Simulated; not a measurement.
Consider this model of molten Si₂₄O₄₈H₂. The frame is taken from the liquid, at a set temperature of 3500 K (mean kinetic temperature of the stretch 4023 K), run with the CHGNet potential and a short-range wall. O atoms were pushed apart under 1.9 Å during the dynamics, to hinder bonds among them. The volume is set by the preparation, not predicted. It is a model cell: composition and starting density were chosen by hand, and all elements were melted together. Formal charges leave 2 electrons over. The stretch lasted under a few ps.

```yaml
crystal:
  lattice:
    - [10.31783, 0.00000, 0.00000]
    - [0.00000, 10.31783, 0.00000]
    - [0.00000, 0.00000, 10.31783]
  atoms:
    - { symbol: Si, position: [0.07921, 0.05962, 0.41602] }
    - { symbol: Si, position: [0.01336, 0.43079, 0.52837] }
    - { symbol: Si, position: [0.86096, 0.69023, 0.18991] }
    - { symbol: Si, position: [0.45521, 0.14286, 0.64289] }
    - { symbol: Si, position: [0.04694, 0.58044, 0.01746] }
    - { symbol: Si, position: [0.16981, 0.20608, 0.67436] }
    - { symbol: Si, position: [0.94689, 0.47416, 0.26928] }
    - { symbol: Si, position: [0.77525, 0.31098, 0.36907] }
    - { symbol: Si, position: [0.40823, 0.64919, 0.53817] }
    - { symbol: Si, position: [0.01586, 0.15593, 0.94989] }
    - { symbol: Si, position: [0.11482, 0.76770, 0.54015] }
    - { symbol: Si, position: [0.83158, 0.88434, 0.43946] }
    - { symbol: Si, position: [0.61806, 0.53926, 0.75272] }
    - { symbol: Si, position: [0.52143, 0.34133, 0.37973] }
    - { symbol: Si, position: [0.82915, 0.42178, 0.92316] }
    - { symbol: Si, position: [0.39363, 0.01518, 0.92887] }
    - { symbol: Si, position: [0.63990, 0.05334, 0.84943] }
    - { symbol: Si, position: [0.61250, 0.62095, 0.07034] }
    - { symbol: Si, position: [0.42677, 0.99309, 0.19674] }
    - { symbol: Si, position: [0.88241, 0.91341, 0.79606] }
    - { symbol: Si, position: [0.21527, 0.21999, 0.20485] }
    - { symbol: Si, position: [0.54035, 0.93381, 0.45544] }
    - { symbol: Si, position: [0.34231, 0.48336, 0.15778] }
    - { symbol: Si, position: [0.85710, 0.69450, 0.64812] }
    - { symbol: O, position: [0.71147, 0.63243, 0.66456] }
    - { symbol: O, position: [0.83549, 0.57693, 0.30420] }
    - { symbol: O, position: [0.12014, 0.90969, 0.42411] }
    - { symbol: O, position: [0.87714, 0.00934, 0.66849] }
    - { symbol: O, position: [0.66226, 0.76043, 0.13536] }
    - { symbol: O, position: [0.03136, 0.51685, 0.39438] }
    - { symbol: O, position: [0.46013, 0.79415, 0.57258] }
    - { symbol: O, position: [0.36931, 0.11178, 0.31042] }
    - { symbol: O, position: [0.53238, 0.11394, 0.92910] }
    - { symbol: O, position: [0.65508, 0.20745, 0.34891] }
    - { symbol: O, position: [0.59704, 0.05956, 0.70313] }
    - { symbol: O, position: [0.70487, 0.42967, 0.82521] }
    - { symbol: O, position: [0.70056, 0.96090, 0.44884] }
    - { symbol: O, position: [0.32938, 0.55821, 0.43056] }
    - { symbol: O, position: [0.33586, 0.25459, 0.70994] }
    - { symbol: O, position: [0.97808, 0.01322, 0.89392] }
    - { symbol: O, position: [0.38560, 0.39752, 0.29516] }
    - { symbol: O, position: [0.87022, 0.24629, 0.92330] }
    - { symbol: O, position: [0.86864, 0.82362, 0.26452] }
    - { symbol: O, position: [0.92024, 0.68725, 0.03193] }
    - { symbol: O, position: [0.26538, 0.61384, 0.09865] }
    - { symbol: O, position: [0.74938, 0.52402, 0.05472] }
    - { symbol: O, position: [0.48735, 0.50027, 0.67920] }
    - { symbol: O, position: [0.09066, 0.86589, 0.65269] }
    - { symbol: O, position: [0.10684, 0.20110, 0.81068] }
    - { symbol: O, position: [0.41809, 0.01588, 0.54623] }
    - { symbol: O, position: [0.13926, 0.17665, 0.34215] }
    - { symbol: O, position: [0.27225, 0.31331, 0.09959] }
    - { symbol: O, position: [0.96508, 0.59657, 0.62984] }
    - { symbol: O, position: [0.09077, 0.11173, 0.57005] }
    - { symbol: O, position: [0.10613, 0.15765, 0.09708] }
    - { symbol: O, position: [0.12618, 0.35364, 0.58865] }
    - { symbol: O, position: [0.50320, 0.91388, 0.30102] }
    - { symbol: O, position: [0.87189, 0.33913, 0.50953] }
    - { symbol: O, position: [0.32418, 0.98931, 0.78467] }
    - { symbol: O, position: [0.50882, 0.50430, 0.11938] }
    - { symbol: O, position: [0.24354, 0.72644, 0.57457] }
    - { symbol: O, position: [0.59414, 0.65714, 0.90827] }
    - { symbol: O, position: [0.74219, 0.94291, 0.90264] }
    - { symbol: O, position: [0.96768, 0.49422, 0.88232] }
    - { symbol: O, position: [0.39763, 0.91347, 0.04469] }
    - { symbol: O, position: [0.02465, 0.48161, 0.13523] }
    - { symbol: O, position: [0.45935, 0.25858, 0.49757] }
    - { symbol: O, position: [0.92985, 0.01480, 0.41126] }
    - { symbol: O, position: [0.83954, 0.75940, 0.51589] }
    - { symbol: O, position: [0.89764, 0.31781, 0.26478] }
    - { symbol: O, position: [0.65751, 0.43026, 0.41939] }
    - { symbol: O, position: [0.87641, 0.74670, 0.80813] }
    - { symbol: H, position: [0.88094, 0.09311, 0.69826] }
    - { symbol: H, position: [0.69048, 0.85234, 0.16807] }
```

These are PBE, scalar-relativistic without spin-orbit coupling (plane waves to 420 eV, PAW) values and carry that method's errors. Sampling: the zone centre alone; Fermi-Dirac width 0.1 eV; no spin polarisation.

**Question.** What static pressure (without the ions' kinetic part) does the frame have on this sampling and cutoff?

**Answer.** -5.23 GPa

**Question.** Give the DFT forces beside those of the CHGNet potential, and the mean absolute difference of the components.

**Answer.** 
| atom | Fx | Fy | Fz | Fx CHGNet | Fy CHGNet | Fz CHGNet |
|---|---|---|---|---|---|---|
| Si1 | -0.87 | -3.07 | 4.64 | -1.11 | -2.15 | 4.88 |
| Si2 | -3.89 | 1.24 | 0.52 | -4.20 | 1.65 | 0.11 |
| Si3 | -2.11 | 0.90 | -2.20 | -1.88 | 0.16 | -2.25 |
| Si4 | -2.68 | 1.43 | -3.02 | -2.04 | 1.47 | -2.91 |
| Si5 | -0.32 | 0.70 | -3.24 | -1.44 | 0.50 | -2.44 |
| Si6 | 1.17 | 1.97 | -2.62 | 0.76 | 2.34 | -2.45 |
| Si7 | 0.65 | -3.19 | 0.54 | 0.86 | -2.57 | 0.41 |
| Si8 | -1.62 | 0.72 | 3.61 | -0.90 | 0.65 | 3.51 |
| Si9 | -4.27 | -1.88 | -0.03 | -3.35 | -1.31 | 0.65 |
| Si10 | 1.09 | 0.61 | -1.77 | 0.77 | 0.50 | -1.85 |
| Si11 | -4.32 | 6.54 | -1.69 | -3.76 | 4.75 | -3.00 |
| Si12 | 4.17 | 5.61 | -6.18 | 4.17 | 4.95 | -6.79 |
| Si13 | -0.56 | 3.45 | 2.18 | -0.26 | 3.15 | 2.02 |
| Si14 | 0.52 | -0.89 | 1.35 | 0.64 | -1.46 | 1.97 |
| Si15 | -0.41 | 0.00 | 0.71 | -0.50 | -0.04 | 0.72 |
| Si16 | -2.16 | 0.90 | -4.20 | -1.28 | 0.91 | -4.18 |
| Si17 | 4.69 | -2.74 | -0.78 | 4.59 | -2.68 | -0.54 |
| Si18 | -0.23 | -2.47 | -5.96 | 0.22 | -2.34 | -4.79 |
| Si19 | -2.59 | 3.86 | 0.00 | -2.37 | 2.99 | 0.49 |
| Si20 | 1.82 | 0.49 | 3.69 | 0.71 | 0.77 | 4.37 |
| Si21 | -0.28 | -3.96 | 1.13 | -0.33 | -4.37 | 1.37 |
| Si22 | -3.29 | -0.41 | 3.45 | -3.27 | -0.23 | 3.10 |
| Si23 | 2.27 | -0.65 | -0.60 | 2.23 | -0.33 | -1.21 |
| Si24 | -3.03 | -2.20 | 6.56 | -3.78 | -2.05 | 6.52 |
| O25 | -0.24 | -0.40 | -0.01 | -0.49 | -0.51 | 0.10 |
| O26 | -0.93 | 1.92 | -2.68 | -1.12 | 1.60 | -3.22 |
| O27 | 2.77 | -3.77 | -1.02 | 2.98 | -3.91 | -0.70 |
| O28 | -1.74 | -4.04 | -0.63 | -1.75 | -4.58 | -0.81 |
| O29 | 1.56 | 0.23 | 1.38 | 1.72 | 0.11 | 1.17 |
| O30 | 2.03 | -1.34 | 0.92 | 2.04 | -1.69 | 1.29 |
| O31 | 3.61 | 0.37 | -2.73 | 4.10 | -0.33 | -2.58 |
| O32 | -0.99 | -0.96 | -5.38 | -1.37 | -0.75 | -6.67 |
| O33 | -3.53 | 0.83 | 3.23 | -3.90 | 0.40 | 3.00 |
| O34 | 0.22 | 0.97 | -1.13 | 0.07 | 1.15 | -1.45 |
| O35 | -0.88 | 2.01 | -1.82 | -1.11 | 1.91 | -1.75 |
| O36 | 0.86 | -1.49 | -0.16 | 0.77 | -1.23 | -0.08 |
| O37 | -4.14 | -0.39 | 0.58 | -4.51 | -0.36 | 0.93 |
| O38 | 2.79 | 2.43 | 2.10 | 2.59 | 2.07 | 2.22 |
| O39 | -0.05 | -3.77 | -1.49 | -0.46 | -4.13 | -1.52 |
| O40 | -0.54 | -1.43 | 0.59 | -0.32 | -1.49 | 0.65 |
| O41 | 1.60 | -1.45 | -0.23 | 1.47 | -0.83 | -0.60 |
| O42 | 0.69 | 1.67 | 1.37 | 1.17 | 1.88 | 1.60 |
| O43 | -0.57 | 1.23 | 2.18 | -0.51 | 1.47 | 2.35 |
| O44 | 1.44 | 0.72 | 3.95 | 1.60 | 0.69 | 4.23 |
| O45 | -0.45 | -2.64 | 0.82 | -0.09 | -3.41 | 1.40 |
| O46 | 0.95 | -1.41 | 0.19 | 1.11 | -1.69 | 0.19 |
| O47 | -0.44 | 1.89 | -1.02 | -0.63 | 2.62 | -1.35 |
| O48 | -3.79 | 0.05 | 2.62 | -3.23 | 0.70 | 3.10 |
| O49 | -1.79 | 0.14 | 4.00 | -1.55 | 0.23 | 3.80 |
| O50 | 2.82 | 0.46 | -1.41 | 2.82 | 0.43 | -1.42 |
| O51 | 0.75 | 2.79 | -2.86 | 0.73 | 2.79 | -2.92 |
| O52 | 1.76 | 4.61 | 0.00 | 2.06 | 4.87 | 0.47 |
| O53 | 4.88 | -5.27 | -2.37 | 5.15 | -5.41 | -2.32 |
| O54 | 1.89 | 0.95 | 0.89 | 2.42 | 0.99 | 0.72 |
| O55 | -2.15 | -0.81 | -2.34 | -2.24 | -1.00 | -2.26 |
| O56 | 1.28 | -0.88 | 1.71 | 1.52 | -1.11 | 1.70 |
| O57 | 1.58 | -2.44 | 1.48 | 1.69 | -2.26 | 1.78 |
| O58 | 1.10 | 0.76 | -0.68 | 1.33 | 0.74 | -0.52 |
| O59 | 2.32 | 1.28 | 3.54 | 2.26 | 1.40 | 3.30 |
| O60 | -0.97 | 1.77 | 0.27 | -1.01 | 1.77 | 0.15 |
| O61 | 8.64 | -5.41 | 1.03 | 7.10 | -5.00 | 0.91 |
| O62 | -0.34 | -1.56 | 0.19 | -0.62 | -1.48 | -0.33 |
| O63 | -0.69 | 1.47 | -2.02 | -0.66 | 1.47 | -2.35 |
| O64 | 0.11 | -0.10 | 2.21 | 0.24 | -0.13 | 2.09 |
| O65 | 0.40 | -0.67 | 3.13 | 0.18 | 0.47 | 2.97 |
| O66 | 0.27 | -0.72 | 1.11 | 0.23 | -0.52 | 0.88 |
| O67 | 0.55 | -0.72 | 2.13 | 0.25 | -0.61 | 2.26 |
| O68 | -4.01 | -0.09 | -0.32 | -4.07 | -0.30 | -0.22 |
| O69 | -0.05 | 0.59 | -1.87 | 0.08 | 1.01 | -1.56 |
| O70 | -0.96 | 1.68 | -0.06 | -1.26 | 1.74 | 0.09 |
| O71 | -0.74 | -0.75 | -1.96 | -0.92 | -0.22 | -2.28 |
| O72 | 0.10 | 3.99 | -3.15 | 0.54 | 4.07 | -3.82 |
| H73 | 0.31 | 3.22 | 0.50 | 0.39 | 3.63 | 0.74 |
| H74 | -1.06 | -2.46 | -0.91 | -1.25 | -2.54 | -1.05 |
(forces in eV/Å)
Mean absolute difference 0.298 eV/Å against an r.m.s. DFT component of 2.36 eV/Å.
